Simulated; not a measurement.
Cell and atoms of amorphous Si33N44H4 on bcc W (110): The frame is taken from a snapshot of dynamics held at 1440 K (mean kinetic temperature of the stretch 1669 K), run with the CHGNet potential and a short-range wall. N atoms were pushed apart under 1.9 Å during the dynamics, to hinder bonds among them. The film was packed at a set density and make-up, and crystal atoms are held in the hot stages. The stretch lasted under a few ps.

```
W48H4N44Si33
1.0
    9.55287     0.00000     0.00000
    0.00000     9.00653     0.00000
    0.00000     0.00000    19.75296
W Si N H
48 33 44 4
Direct
  0.17968   0.01849   0.02510
  0.96009   0.26987   0.00284
  0.14588   0.49693   0.98450
  0.02183   0.79639   0.00932
  0.50234   0.01928   0.01906
  0.30074   0.25655   0.00165
  0.46935   0.52267   0.00019
  0.30145   0.75404   0.99503
  0.84645   0.01309   0.00809
  0.63781   0.30939   0.01158
  0.83393   0.53167   0.00808
  0.65910   0.76758   0.98888
  0.00000   0.00000   0.12918
  0.16666   0.25000   0.12918
  0.00000   0.50000   0.12918
  0.16666   0.75000   0.12918
  0.33333   0.00000   0.12918
  0.50000   0.25000   0.12918
  0.33333   0.50000   0.12918
  0.50000   0.75000   0.12918
  0.66667   0.00000   0.12918
  0.83333   0.25000   0.12918
  0.66667   0.50000   0.12918
  0.83333   0.75000   0.12918
  0.16666   0.00000   0.24317
  0.00000   0.25000   0.24317
  0.16666   0.50000   0.24317
  0.00000   0.75000   0.24317
  0.50000   0.00000   0.24317
  0.33333   0.25000   0.24317
  0.50000   0.50000   0.24317
  0.33333   0.75000   0.24317
  0.83333   0.00000   0.24317
  0.66667   0.25000   0.24317
  0.83333   0.50000   0.24317
  0.66667   0.75000   0.24317
  0.02511   0.97634   0.35062
  0.17092   0.21373   0.36306
  0.01558   0.45719   0.36439
  0.14945   0.72858   0.36161
  0.32125   0.97742   0.37164
  0.49847   0.22515   0.36741
  0.35285   0.48218   0.34323
  0.50379   0.72507   0.36052
  0.64353   0.98955   0.36755
  0.85096   0.21478   0.36300
  0.66879   0.46233   0.35342
  0.81320   0.74881   0.34845
  0.36847   0.77075   0.61912
  0.97883   0.07667   0.62252
  0.03302   0.89405   0.49558
  0.40842   0.05613   0.63135
  0.56105   0.01980   0.76731
  0.66687   0.80462   0.67134
  0.05256   0.27387   0.75912
  0.16813   0.58289   0.53765
  0.11500   0.79688   0.63742
  0.48877   0.52808   0.45328
  0.83521   0.55937   0.45019
  0.13311   0.77589   0.86180
  0.24829   0.38036   0.88456
  0.65543   0.25778   0.46014
  0.87889   0.64828   0.87914
  0.54785   0.92788   0.51217
  0.65334   0.51304   0.84711
  0.79554   0.52316   0.69370
  0.46871   0.65965   0.82839
  0.22947   0.56410   0.75032
  0.95726   0.34019   0.63123
  0.22447   0.33017   0.62002
  0.49113   0.94038   0.87556
  0.96144   0.77563   0.73548
  0.67875   0.18691   0.68816
  0.85096   0.67764   0.55782
  0.50104   0.49782   0.69461
  0.82508   0.31348   0.90572
  0.45419   0.21986   0.90379
  0.02610   0.06885   0.87873
  0.78463   0.02387   0.55681
  0.06351   0.33279   0.47494
  0.33311   0.26652   0.50349
  0.37661   0.93328   0.94855
  0.06707   0.75514   0.55196
  0.50609   0.86990   0.43108
  0.56541   0.64276   0.90710
  0.17661   0.40001   0.80025
  0.10896   0.22831   0.66653
  0.95487   0.89765   0.66227
  0.83712   0.97614   0.39159
  0.29394   0.90640   0.66981
  0.30918   0.44184   0.68664
  0.07524   0.11362   0.79090
  0.93144   0.36940   0.71750
  0.85330   0.26821   0.46908
  0.28805   0.70880   0.80684
  0.31387   0.54487   0.93246
  0.71954   0.81783   0.58276
  0.34835   0.21123   0.59240
  0.42845   0.91374   0.57388
  0.79324   0.14797   0.62012
  0.13885   0.22768   0.93785
  0.83580   0.45832   0.85312
  0.12199   0.91713   0.92291
  0.86937   0.50355   0.61472
  0.66266   0.04876   0.49103
  0.56902   0.84062   0.79526
  0.95863   0.03545   0.53612
  0.40538   0.12846   0.45052
  0.97463   0.77852   0.81433
  0.64504   0.95630   0.93497
  0.50827   0.68219   0.66860
  0.54924   0.08076   0.67728
  0.85877   0.08343   0.91662
  0.06087   0.63734   0.91902
  0.45626   0.08785   0.83148
  0.78474   0.69107   0.72761
  0.18145   0.60152   0.44343
  0.61526   0.43502   0.50153
  0.55026   0.52292   0.77992
  0.12108   0.65782   0.69054
  0.61313   0.34899   0.90759
  0.14989   0.90978   0.42771
  0.64942   0.39307   0.67439
  0.73933   0.09909   0.75341
  0.09721   0.40321   0.56507
  0.78638   0.10423   0.79792
  0.30318   0.65016   0.56739
  0.01340   0.05534   0.75867
  0.77718   0.62116   0.94404
```

Method: PBE, scalar-relativistic without spin-orbit coupling (plane waves to 420 eV, PAW). Sampling: a 2×2×1 Γ-centred mesh; Fermi-Dirac width 0.1 eV; no spin polarisation.

Q: What static pressure (without the ions' kinetic part) does the frame have on this sampling and cutoff?

A: 14.5 kbar

Q: Which atoms bear the largest forces, and how large is the r.m.s. force component?

A: Si73 (8.04 eV/Å along [0.46, 0.83, -0.32]), Si55 (6.81 eV/Å along [0.44, 0.85, -0.28]), W11 (6.00 eV/Å along [0.09, -0.38, 0.92]), Si72 (5.93 eV/Å along [-0.36, -0.29, -0.89]), Si67 (5.84 eV/Å along [-0.29, 0.95, -0.09]), N92 (5.67 eV/Å along [-0.17, -0.68, 0.71]), Si65 (5.53 eV/Å along [0.49, -0.53, 0.69]), Si71 (5.45 eV/Å along [0.45, -0.67, 0.59]). The r.m.s. component is 1.76 eV/Å.
